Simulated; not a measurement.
The reference is CdTe in the wurtzite structure (space group P6_3mc, No. 186; a = 4.583 Å, c = 7.516 Å; a cell from a computed database, its experimental status unchecked).

Computed with PBEsol (PAW; 420 eV plane waves; no SOC).

Its conduction minimum is a single valley at Γ with mass 0.059 mₑ.

Modification: electron doping at 7.0×10^21 cm⁻³ (0.957 per cell), with a uniform compensating background at fixed cell and a 300 K Fermi–Dirac width.

**Question.** Where would a parabolic band put the Fermi level, and where does the calculation put it?

**Answer.** k_F = (3π²n)^(1/3) = 0.592 Å⁻¹, so ħ²k_F²/2m = 23 eV above the band edge at zero temperature. The calculation gives 1.75 eV (to 0.05 eV): the band is strongly non-parabolic or higher valleys fill at this density.

Carriers are added with a uniform compensating background; total energy and stress of such cells depend on the potential's zero and are not compared; many-body gap narrowing is missing at this level. With Te present, leaving out spin-orbit coupling can change the band edges. The levels and masses belong to the bands next to the band gap. Masses are band curvatures over ±0.01 Å⁻¹ around the edge. No phonon test of stability was made. This is not the structure that CdTe has at room temperature and ambient pressure.
